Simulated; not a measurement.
NaI, response to strain

The parent structure is NaI in the rock salt structure (space group Fm-3m, No. 225; a = 6.402 Å). Axes: x, y, z lie along the cube axes.

Strains are applied to the cell and any free atomic positions relax.

All numbers come from PBEsol/PAW, spin-orbit coupling left out.

Notes on the quantities. energy relative to the base: free energy F.

```json
[
 {"variant": "base", "band gap": "3.60 eV", "energy relative to the base": "0 meV/atom", "volume per atom": "32.80 Å³"},
 {"variant": "tensor shear ε_xy = +1.14 %", "band gap": "?", "energy relative to the base": "+0.4 meV/atom", "volume per atom": "32.80 Å³"},
 {"variant": "tensor shear ε_xy = +0.57 %", "band gap": "3.57 eV", "energy relative to the base": "+0.1 meV/atom", "volume per atom": "32.80 Å³"},
 {"variant": "tensor shear ε_xy = +2.00 %", "band gap": "3.49 eV", "energy relative to the base": "+1.1 meV/atom", "volume per atom": "32.79 Å³"},
 {"variant": "tensor shear ε_xy = +0.29 %", "band gap": "3.58 eV", "energy relative to the base": "0.0 meV/atom", "volume per atom": "32.80 Å³"},
 {"variant": "tensor shear ε_xy = +0.86 %", "band gap": "3.55 eV", "energy relative to the base": "+0.2 meV/atom", "volume per atom": "32.80 Å³"},
 {"variant": "tensor shear ε_xy = +1.71 %", "band gap": "3.51 eV", "energy relative to the base": "+0.8 meV/atom", "volume per atom": "32.79 Å³"},
 {"variant": "tensor shear ε_xy = +1.43 %", "band gap": "3.53 eV", "energy relative to the base": "?", "volume per atom": "32.79 Å³"}
]
```

What belongs in the blanks?


- tensor shear ε_xy = +1.14 %, band gap: 3.54 eV
- tensor shear ε_xy = +1.43 %, energy relative to the base: +0.6 meV/atom

Spin-orbit coupling, missing from the scalar runs, can matter with I. No phonon test of stability was made.
